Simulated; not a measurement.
## What pressure 1.5 GPa does to hypothetical P4/nmm BeS

Base system: BeS (space group P4/nmm, No. 129; a = 3.452 Å, c = 5.621 Å; a hypothetical phase, not in the database extracts checked; layered, stacked along the Cartesian z axis).

It is then changed as follows: a hydrostatic pressure of 1.5 GPa.

Level of theory: PBEsol, PAW, cutoff 420 eV, no spin-orbit coupling. k-mesh 10×10×6 (Γ-centred); smearing 0.05 eV (Fermi–Dirac).

* **Volume per atom**: 15.14 Å³ (base 16.75 Å³)
* **Density**: 2.25 g/cm³ (base 2.04 g/cm³)
* **Lattice parameter a**: 3.433 Å (base 3.452 Å)
* **c/a ratio**: 1.496 (base 1.628)
* **Shortest interatomic distance**: 2.106 Å (base 2.113 Å)
* **Enthalpy H = E + PV relative to the base's energy**: +0.15 eV/atom
* **Band gap**: 2.96 eV (base 3.39 eV)
* **Smallest direct gap**: 2.97 eV (base 3.39 eV)
* **Width of the top valence band**: 2.99 eV (base 2.63 eV)
* **Electron mass (principal values)**: 0.39, 0.39, 1.3 mₑ (at Γ)

Final structure:

```xyz
4
Lattice="3.4333 0.0000 0.0000 0.0000 3.4333 0.0000 0.0000 0.0000 5.1364" Properties=species:S:1:pos:R:3 pbc="T T T"
Be     1.7167     1.7167     2.5682
Be     0.0000     0.0000     2.5682
S      1.7167     0.0000     3.7874
S      0.0000     1.7167     1.3490
```

Load acts through the strain it causes; cell and atoms are relaxed under it. Effective masses come from finite differences of ±0.01 Å⁻¹. No phonon test of stability was made. The base started in Pnma and relaxed to P4/nmm at this level. No dispersion term is included in the PBEsol runs.
